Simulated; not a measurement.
```xyz
14
Lattice="4.2491 0.0000 0.0000 -2.1245 3.6798 0.0000 0.0000 0.0000 24.1181" Properties=species:S:1:pos:R:3 pbc="T T T"
Mg     0.0000     0.0000    -0.0123
Se     0.0000     0.0000     2.5841
Mg     0.0000     4.9064     3.4250
Se     0.0000     4.9064     6.0266
Mg     0.0000     2.4532     6.8792
Se     0.0000     2.4532     9.4801
Mg     0.0000     0.0000    10.3324
Se     0.0000     0.0000    12.9334
Mg     0.0000     4.9064    13.7876
Se     0.0000     4.9064    16.3834
Mg     0.0000     0.0000    17.2264
Se     0.0000     0.0000    19.8230
Mg     0.0000     4.9064    20.6661
Se     0.0000     4.9064    23.2625
```

These are PBE (plane waves to 420 eV, PAW) values and carry that method's errors. No spin–orbit coupling; PBE gaps are too small against experiment. Its k-point mesh 9×9×2, Fermi–Dirac width 0.01 eV.

Problem. Which polytype is this, and how does its energy compare with that of the cubic zinc-blende form (3C)?

Solution. MgSe 7H (hccchhh), stacking ACBACAC, hexagonality 57 %, space group P3m1 (a stacking that need not occur in nature); -2.9 meV/atom against zinc-blende 3C (not against rock salt, the usual bulk form of MgSe), layer spacing over a = 0.8109 (ideal 0.8165).
